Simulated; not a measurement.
## Worked sum: formation energy of SiS2 (Ibam) from the elements

Consider the formation energy of SiS2 (Ibam) from the elements. Reaction: 2 S (Fddd) + Si (diamond) → SiS2 (Ibam). A negative value means that the right-hand side lies lower. The value is per atom of the solid.

SiS2 (Ibam), 6 atoms in the cell. Conventional cell: a = 5.4133 Å, b = 9.5489 Å, c = 5.5280 Å, α = β = γ = 90.00°.

The program with PAW potentials; structures come from PBE+D3(BJ) relaxations, nuclei static, no net charge. The program runs with its default PAW set. Other levels take these structures. The lattices are those relaxed with PBE+D3(BJ), so at other levels the solids can be strained, which adds to the spread. Larger cells are relaxed from a start prepared with the learned potential CHGNet, on a coarser mesh till forces fall under 0.03 eV/Å, which some starts already meet.

Total energies of the cells in eV, at zero smearing width. They compare only within one column; the weights balance every element.

```tsv
cell	atoms	weight	PBE+D3(BJ)	RPBE
SiS2 (Ibam)	6	+8	-4885.24147	-4903.96453
S (Fddd)	32	−1	-28872.18943	-28976.18923
Si (diamond)	2	−8	-1272.24291	-1277.78502
```

PBE+D3(BJ): 8 × (-4885.24147) − (-28872.18943) − 8 × (-1272.24291) = -31.799 eV; dividing by 48 atoms gives -0.66 eV/atom.

RPBE: 8 × (-4903.96453) − (-28976.18923) − 8 × (-1277.78502) = -33.247 eV; dividing by 48 atoms gives -0.69 eV/atom.

What follows from the PBE+D3(BJ) value: A formula unit of SiS2 has 3 atoms, so it forms with -0.6625 × 3 = -1.987 eV, or -191.7 kJ/mol at 96.485 kJ/mol per eV.
